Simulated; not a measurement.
# Hypothetical P6_3/mmc SnSe2, stacking variants

The parent structure is SnSe2 in the 2H-MoS2 type structure (space group P6_3/mmc, No. 194; a hypothetical phase, not in the database extracts checked; layered, stacked along the Cartesian z axis).

```
CELL_PARAMETERS angstrom
      3.83345     0.00000     0.00000
     -1.91673     3.31987     0.00000
      0.00000     0.00000    11.50657
ATOMIC_POSITIONS crystal
  Sn 0.33333 0.66667 0.25000
  Sn 0.66667 0.33333 0.75000
  Se 0.33333 0.66667 0.59895
  Se 0.66667 0.33333 0.09895
  Se 0.66667 0.33333 0.40105
  Se 0.33333 0.66667 0.90105
```

Each stacking is fully relaxed. In the unshifted stacking, and in the one turned by 180° and shifted one way, Se atoms of neighbouring layers face each other and relax into Se–Se bonds, so these two are no longer separate layers. In the table, a/√3 is a third of the long diagonal of a hexagonal layer's cell, and shifts in brackets are in units of the in-plane vectors.

Levels (PAW): PBE-D3(BJ) (420 eV, no spin-orbit coupling); PBEsol-D3(BJ) (420 eV, no spin-orbit coupling).

The base cell above is that of PBE-D3(BJ); each level relaxes its own structures.

```csv
case,"band gap, PBE-D3(BJ)","band gap, PBEsol-D3(BJ)"
"one layer a cell, next layer not shifted, start P-6m2",0.33 eV,[?]
"one layer a cell, next layer shifted by a/√3 one way, start R3m",zero,zero
"two layers a cell, second shifted by a/√3 one way, start P-6m2",zero,[?]
"two layers a cell, second turned by 180° and shifted by a/√3 one way, start P6_3/mmc",zero,zero
"two layers a cell, second turned by 180° and shifted by a/√3 the other way, start P6_3/mmc",zero,zero
```

Problem. Complete the table.

Solution. 
- one layer a cell, next layer not shifted, start P-6m2, band gap, PBEsol-D3(BJ): 0.23 eV
- two layers a cell, second shifted by a/√3 one way, start P-6m2, band gap, PBEsol-D3(BJ): zero

The two levels differ by at most about 0.1 eV. They put the cases in the same order.

No phonon test of stability was made. The final runs are not spin-polarised. The gaps are those of hypothetical phases with Sn in trigonal prisms, not of the known SnSe2, whose Sn is octahedral. Semilocal functionals such as these tend to give too small gaps.
